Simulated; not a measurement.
**Effect of biaxial strain −2.50 %, plane normal [111], relaxed out of plane on TlBr**

The parent structure is TlBr in the CsCl type structure (space group Pm-3m, No. 221; a = 3.915 Å). Axes: x, y, z lie along the cube axes.

Now apply this change: biaxial strain −2.50 %, plane normal [111], relaxed out of plane (Cartesian); in-plane vectors clamped, the third vector and the atoms free.

The values are results of PBEsol, PAW, 420 eV (no spin-orbit coupling), not measurements. k-mesh 9×9×9 (Γ-centred); smearing 0.05 eV (Fermi–Dirac).

| quantity | base | changed | shift |
|---|---|---|---|
| space group | Pm-3m (No. 221) | R-3m (No. 166) | – |
| shortest interatomic distance | 3.390 Å | 3.327 Å | -0.063 Å |
| energy relative to the base (free energy F) | 0 meV/atom | +4.8 meV/atom | +4.8 meV/atom |
| pressure (mean of the normal stresses, compression positive) | 0.00 GPa | 0.67 GPa | +0.67 GPa |
| band gap | 1.59 eV | 1.49 eV | -0.10 eV |
| gap character | direct at X | indirect, L to T (the direct gap at L is only a few meV wider) | – |
| electron mass | 0.14 mₑ along k, 0.20 mₑ across (at X) | 0.17 mₑ along k, 0.49 mₑ across (at T, which is R of the cubic cell, so a different valley from the base's) | – |
| out-of-plane strain | – | +3.23 % | – |
| ratio −ε⊥/ε∥ | – | 1.29 | – |
| mean in-plane stress (compression positive) | – | +1.0 GPa | – |

Final structure (turned so that z lies along the plane normal):

```
CELL_PARAMETERS angstrom
      5.39759     0.00000     0.00000
      2.69879     4.67445     0.00000
      2.69879    -1.55815     2.33301
ATOMIC_POSITIONS crystal
  Tl 0.00000 0.00000 0.00000
  Br 0.00000 0.50000 0.50000
```

Cost of the whole job for the changed cell (relaxation, final SCF and bands): very roughly 30 core-seconds.

Spin-orbit coupling, missing from the scalar runs, can matter with Tl. Effective masses come from finite differences of ±0.01 Å⁻¹. Along k means along the line from Γ to the band edge. Whether these cells are dynamically stable was not tested. k-point labels follow each cell's own Brillouin zone.
